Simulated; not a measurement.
A user runs the unnamed code on Ta (Im-3m, 1 atom in the cell) and asks whether the run is sound. The aim is a self-consistent single point with DFT, LDA (PW92), plane waves, PAW files made with PBE.

Cell that was meant: a = 2.8822 Å, b = 2.8822 Å, c = 2.8822 Å, α = 109.47°, β = 109.47°, γ = 109.47°.

Part of the input:

Unnamed-code input:
```yaml
    - [1.66403200, 1.66403200, -1.66403200]
  atoms:
    - { symbol: Ta, position: [0.00000000, 0.00000000, 0.00000000] }
basis:
  ecutwfc: 105.0
kpoints:
  mp_grid: { grid: [18, 18, 18], shift: [0.5, 0.5, 0.5] }
hamiltonian:
  xc: lda
  pseudopotentials: { paw: { folder: ./paw }, kind: paw }
scf:
  occupations: { method: gaussian, width: 0.1 }
output:
  forces: true
  eigenvalues: true
```

The program printed (abridged):

```
   [... lines left out ...]
Symmetry: 48 space group operations
Space group: Im-3m (ITA 229), of the structure as read, at distance tolerance 2.6e-5 Å
k-points: 190 of 5832
PAW frozen core: Ta, regenerated for the run's functional, and the local potential with it
Initial density: superposition of atomic densities (chi_scale 0.1, normalization cell)
Initial wavefunctions: pseudopotential atomic-orbital guess
Eigensolver: davidson
Functional: x = slater, c = lda
SCF iter   1: F=—  HF=-9644.037555 eV  |F-HF|=—  |Δ(HF+E_count)|=         —  Δρ=3.20e-1  dr2=1.43e1  ethr=3.10e-3  ⟨swp⟩=3.3  Hψ=8609  notcnv=0
all-band conjugate gradients solve this SCF's bands
preconditioner: auto → none
SCF iter   2: F=—  HF=-9635.686335 eV  |F-HF|=—  |Δ(HF+E_count)|=    8.35e0  Δρ=1.35e-1  dr2=1.97e0  ethr=3.10e-3  ⟨swp⟩=2.0  Hψ=5644  notcnv=0  defer=56
SCF iter   3: F=—  HF=-9634.375140 eV  |F-HF|=—  |Δ(HF+E_count)|=    1.31e0  Δρ=1.67e-2  dr2=2.10e-2  ethr=3.10e-3  ⟨swp⟩=2.1  Hψ=4135  notcnv=0  defer=56
SCF iter   4: F=—  HF=-9634.366054 eV  |F-HF|=—  |Δ(HF+E_count)|=   9.09e-3  Δρ=3.40e-4  dr2=1.47e-5  ethr=1.62e-4  ⟨swp⟩=1.0  Hψ=2651  notcnv=0  defer=56
SCF iter   5: F=—  HF=-9634.366043 eV  |F-HF|=—  |Δ(HF+E_count)|=   1.05e-5  Δρ=4.12e-5  dr2=8.61e-8  ethr=7.69e-10  ⟨swp⟩=3.6  Hψ=8515  notcnv=0
SCF iter   6: F=-9634.366043 eV  HF=-9634.366043 eV  |F-HF|=2.36e-10  |Δ(HF+E_count)|=   1.52e-8  Δρ=1.95e-6  dr2=5.39e-10  ethr=6.63e-10  ⟨swp⟩=2.0  Hψ=5859  notcnv=0
SCF 1 converged in 6 iterations: F = -9634.366043 eV  dr2 = 5.39e-10
Free energy (F): -9634.366043 eV
Internal energy: -9634.361255 eV  (E = F + TS)
E sigma→0 (E₀):  -9634.363649 eV
Entropy (-TS):   -0.004789 eV (-4.789 meV/atom)
Fermi energy:    19.360940 eV
--- Forces (eV/Å), atoms counted from 1 ---
  atom   1  Ta    -0.00000000    -0.00000000     0.00000000
--- Stress (GPa, compression-positive) ---
      -21.842860      -0.000000       0.000000
       -0.000000     -21.842860       0.000000
        0.000000       0.000000     -21.842860
  P = ⅓ Tr σ = -21.8429 GPa (-218.429 kbar)
  The stress holds the Pulay correction. Without it, at fixed plane waves, as pw.x and ABINIT print it: P = -938.9665 GPa
```

Can these results be used? Check the input.

The run is not sound. The fault is a basis or grid far too coarse for these potentials. The error of an incomplete plane-wave basis or grid does not cancel at such settings. To fix it, restore the cutoff that the potentials need and check convergence. The run converged in 6 iterations without an error; against the sound input the free energy rises by 48.9 eV/atom and the pressure goes from -12.94 to -21.84 GPa. At a fixed set of plane waves, without the program's Pulay estimate, the pressure is -938.97 GPa against -12.95 GPa.

The sound input it was made from differs as follows (other fixes are possible):
```diff
-basis:
-  ecutwfc: 105.0
-  occupations: { method: gaussian, width: 0.1 }
+  occupations: { method: gaussian, width: 0.1 eV }
```

With that input, the run converged in 6 iterations: free energy E − TS (on the zero of these files) -9683.3129 eV; Fermi level (on the code's own zero) 17.65 eV; pressure -12.94 GPa (DFT, LDA (PW92), plane waves, PAW files made with PBE).

On the sound input: the starting cell comes from a database of computed structures (which also holds hypothetical and non-ambient phases and stackings), without a prior relaxation at this level. Its lattice was rescaled by a random factor within 2.5 % of one. Spin polarisation is off. With a pressure of about -13 GPa the cell is away from its equilibrium volume at this level. The unnamed code's pressure includes its estimate of the finite-basis (Pulay) stress.
